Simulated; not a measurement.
# A computed series for LiH: point defects

The reference is a 16-atom supercell of LiH in the rock salt structure (space group Fm-3m, No. 225; a = 4.005 Å) at its relaxed geometry.

One neutral defect a cell, atoms relaxed at fixed cell.

Calculations: unnamed code, r2SCAN, PAW, cutoff 500 eV, no spin-orbit coupling.

```tsv
case	pressure	largest displacement of a host atom from its site in the perfect cell
perfect supercell	0.0 GPa	–
H interstitial (started 1.57 Å from the nearest host atom)	2.2 GPa	0.10 Å
Li vacancy, symmetric start	-0.5 GPa	0.11 Å
H on a Li site (antisite), symmetric start	-2.6 GPa	0.03 Å
H vacancy, symmetric start	0.8 GPa	0.03 Å
Li interstitial (started 1.42 Å from the nearest host atom)	6.6 GPa	0.88 Å
```

Perfect LiH is non-magnetic; other spin states of the defect cells were not ruled out. The cell is small, so the values are those of an ordered compound at a high defect concentration; dilute-limit values will differ. The mesh was chosen for an insulator and is coarse for the gapless case. Defects with a symmetric start kept the site's symmetry and may sit on a saddle; the others started slightly shaken. Seeded moments were not kept for H on a Li site (antisite) and Li interstitial (started 1.42 Å from the nearest host atom).
